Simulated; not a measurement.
Cubic perovskite PbTiO₃ (cubic high-temperature phase)

These are PBE0 (plane waves, PAW) values and carry that method's errors.

Settings: plane-wave cutoff 520 eV, 6×6×6 k mesh, no spin polarisation, scalar-relativistic PAW data made under PBE.

Cell: relaxed at this level.

For cubic perovskite PbTiO₃ (cubic high-temperature phase), the elastic constant C11 is 327 GPa. The elastic constant C12 comes out as 135 GPa, the elastic constant C44 comes out as 115 GPa and the voigt–Reuss–Hill bulk modulus comes out as 199 GPa. The polycrystal shear modulus (Hill average) is 107 GPa and the Young modulus is 272 GPa. The Poisson ratio is 0.272.

Note: the relaxation could not lower the start's symmetry, so the cell can be a saddle point above a distorted one.

Elastic constants are with the ions relaxed.

Spin–orbit coupling is not included; it can shift volumes and moduli of such heavy elements.

Static lattice: no zero-point or thermal effects.

It cost about 50 core-minutes (a rough figure) of CPU time.

The program is a first-principles code.
